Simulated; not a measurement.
## Predicting one run from its neighbours: the energy against the mesh, ZnS (R3m, 2 atoms in the cell)

```yaml
crystal:
  lattice:
    - [0.00000, 2.71853, 2.71853]
    - [2.71853, 0.00000, 2.71853]
    - [2.71853, 2.71853, 0.00000]
  atoms:
    - { symbol: Zn, position: [0.00531, 0.00531, 0.00531] }
    - { symbol: S, position: [0.25000, 0.25000, 0.25000] }
```

Computed with PBE (plane waves, PAW).

Base settings: basis.ecutwfc = 420 eV; kpoints.mp_grid.grid = 8 8 8; hamiltonian.xc = pbe; hamiltonian.pseudopotentials = {kind: paw} (the program's default PAW files); scf.occupations.method = fermi_dirac; scf.occupations.width = 0.02 eV.

The last step of the ladder, which sets the zero, is kpoints.mp_grid.grid = 23 23 23.

The starting cell has typed, rounded lattice constants, without a prior relaxation at this level. Its lattice was rescaled by up to half a per cent. One atom was moved a little off its site on purpose.

The meshes are centred on Γ.

In a gapped crystal the sum over the mesh converges exponentially with the size of the supercell that the mesh stands for: ln(ΔF) = a + b·N.

| kpoints.mp_grid.grid | divisions along the first axis | F less the last step's (meV/atom) | ln of it |
|---|---|---|---|
| 3 3 3 | 3 | 106.54 | 4.669 |
| 4 4 4 | 4 | ? | ? |
| 5 5 5 | 5 | 5.60 | 1.723 |
| 6 6 6 | 6 | 1.53 | 0.425 |
| 7 7 7 | 7 | 0.46 | -0.777 |

Question: Fit the line to the 4 rows given and predict the withheld one.

Answer: Means: x̄ = 5.2500, ȳ = 1.5100. Σ(x − x̄)(y − ȳ) = -11.98 and Σ(x − x̄)² = 8.750, so b = -1.369 and a = ȳ − b·x̄ = 8.6973; each further division cuts the miss by a factor of 3.9. The largest residual of the fitted rows is 0.13. At x = 4 the line gives 3.221, that is 25.1 meV/atom. The run gave 22.73 meV/atom, a miss of 2.37 meV/atom (10 %). The table is a window of a longer ladder. The rows were chosen because the form fits them, the withheld one included, so this shows the method and is no test of the form.

Left out of this page: 10 runs of the series outside the window shown, repeating another row's setting, or not comparable.

Keys are those of the program.
